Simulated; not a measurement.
# GaN, thickness series

Consider GaN in the zinc blende structure (space group F-43m, No. 216; a = 4.549 Å). Axes: x, y, z lie along the cube axes.

Free-standing slabs (2 atom(s) a layer) normal to [110] with 15 Å of vacuum; in-plane cell held at bulk.

All numbers come from DFT with PBE, PAW potentials and a 420 eV plane-wave cutoff, no spin-orbit coupling.

Notes on the quantities. layer's space group: with vacuum.

```json
[
 {"change": "base", "gap character": "–", "band gap": "1.54 eV", "shortest interatomic distance": "1.970 Å", "smallest direct gap": "1.54 eV", "layer's space group": "–"},
 {"change": "1 layer", "gap character": "indirect, U → Γ", "band gap": "1.55 eV", "shortest interatomic distance": "1.723 Å", "smallest direct gap": "1.95 eV", "layer's space group": "Pmm2 (No. 25)"},
 {"change": "2 layers", "gap character": "indirect, k = (0.100, 0.429, 0) in the run's primitive reciprocal basis → Γ", "band gap": "2.18 eV", "shortest interatomic distance": "1.850 Å", "smallest direct gap": "2.47 eV", "layer's space group": "Pmn2_1 (No. 31)"},
 {"change": "3 layers", "gap character": "indirect, U → Γ", "band gap": "1.21 eV", "shortest interatomic distance": "1.863 Å", "smallest direct gap": "1.69 eV", "layer's space group": "Pmm2 (No. 25)"},
 {"change": "4 layers", "gap character": "[?]", "band gap": "[?]", "shortest interatomic distance": "[?]", "smallest direct gap": "[?]", "layer's space group": "Pmn2_1 (No. 31)"},
 {"change": "5 layers", "gap character": "indirect, Γ–Z (40 % along) → Γ", "band gap": "1.41 eV", "shortest interatomic distance": "1.862 Å", "smallest direct gap": "1.52 eV", "layer's space group": "Pmm2 (No. 25)"},
 {"change": "6 layers", "gap character": "indirect, Γ–Z (40 % along) → Γ", "band gap": "1.46 eV", "shortest interatomic distance": "1.863 Å", "smallest direct gap": "1.53 eV", "layer's space group": "Pmn2_1 (No. 31)"},
 {"change": "7 layers", "gap character": "indirect, k = (0, 0.143, 0) in the run's primitive reciprocal basis → Γ", "band gap": "1.42 eV", "shortest interatomic distance": "1.862 Å", "smallest direct gap": "1.44 eV", "layer's space group": "Pmm2 (No. 25)"}
]
```

Question: Fill in the withheld entries from the trend.

Answer: 
- 4 layers, gap character: indirect, Γ–Z (60 % along) → Γ
- 4 layers, band gap: 1.52 eV
- 4 layers, shortest interatomic distance: 1.864 Å
- 4 layers, smallest direct gap: 1.71 eV

Whether these cells are dynamically stable was not tested. This is not the structure that GaN has at room temperature and ambient pressure. k-point labels follow each cell's own Brillouin zone.
